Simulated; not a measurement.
**Habitual settings against a tight run: a (001) slab of CdF2 (cut from a parent of space group no. 225; 12 atoms in the cell)**

Self-consistent single point.

```
CELL_PARAMETERS angstrom
      3.90428     0.00000     0.00000
     -3.90428     3.90428     0.00000
      0.00000     0.00000    21.45180
ATOMIC_POSITIONS crystal
  Cd 0.00000 0.00000 0.46853
  Cd 0.00000 0.50000 0.34264
  Cd 0.00000 0.00000 0.72030
  Cd 0.00000 0.50000 0.59442
  F  0.50000 0.00000 0.40558
  F  0.50000 0.50000 0.40558
  F  0.50000 0.50000 0.27970
  F  0.50000 0.00000 0.27970
  F  0.50000 0.00000 0.65736
  F  0.50000 0.50000 0.65736
  F  0.50000 0.50000 0.53147
  F  0.50000 0.00000 0.53147
```

Computed with PBE (plane waves, PAW).

Base settings: basis.ecutwfc = 420 eV; kpoints.mp_grid.grid = 8 8 1; hamiltonian.xc = pbe; hamiltonian.pseudopotentials = {kind: paw} (the program's default PAW files); scf.occupations.method = gaussian; scf.occupations.width = 0.2 eV.

Tight run (finer mesh or higher cutoff; not a proven limit): basis.ecutwfc: 420 eV → 590 eV; kpoints.mp_grid.grid: 8 8 1 → 11 11 1; scf.convergence.dr2_threshold: default (1e-07 eV) → 1e-09 eV. It gave Fermi level (on the code's own zero) 0.09 eV; pressure averaged over the cell with its vacuum -0.66 GPa; largest force (vector length) 1.383 eV/Å.

Quick runs, as changes from the base:
- A: the base itself
- B: basis.ecutwfc: 420 eV → 335 eV; kpoints.mp_grid.grid: 8 8 1 → 6 6 1
- C: basis.ecutwfc: 420 eV → 210 eV; scf.convergence.dr2_threshold: default (1e-07 eV) → 0.0001 eV
- D: basis.ecutwfc: 420 eV → 295 eV; kpoints.mp_grid.grid: 8 8 1 → 4 4 1; scf.occupations.method: gaussian → fermi_dirac; scf.occupations.width: 0.2 eV → 0.5 eV
- E: basis.ecutwfc: 420 eV → 210 eV; kpoints.mp_grid.grid: 8 8 1 → 2 2 1; scf.occupations.method: gaussian → cold; scf.occupations.width: 0.2 eV → 0.136 eV
- F: basis.ecutwfc: 420 eV → 250 eV; kpoints.mp_grid.grid: 8 8 1 → 1 1 1; scf.occupations.width: 0.2 eV → 0.136 eV; scf.convergence.dr2_threshold: default (1e-07 eV) → 0.0001 eV

Energies are extrapolated to zero smearing width, which holds to low order in the width alone.

The count of work is k-points × plane waves × bands × iterations; it is no time. 

The starting cell comes from a database of computed structures (which also holds hypothetical and non-ambient phases and stackings), without a prior relaxation at this level. The slab is cut from that crystal, and its faces are unrelaxed. Its lattice was rescaled in the plane by a random factor within 2.5 % of one. Spin polarisation is off, though cut faces can carry moments; the slab shows no gap. The two faces of this cut differ, and no dipole correction was used. In the base run, forces exceed 1 eV/Å.

| run | energy less tight (meV/atom) | largest miss in a force vector (eV/Å) | count of work / tight |
|---|---|---|---|
| A | 5.0 | 0.004 | 0.41 |
| B | 144.4 | 0.014 | 0.20 |
| C | 8321.5 | 0.940 | 0.091 |
| D | 542.1 | 0.497 | 0.074 |
| E | 8365.1 | 1.059 | 0.033 |
| F | 3205.2 | 0.763 | 0.014 |

Among the runs at the tight run's level, the energy misses run from 5.0 to 8365.1 meV/atom.

Keys are those of the program.
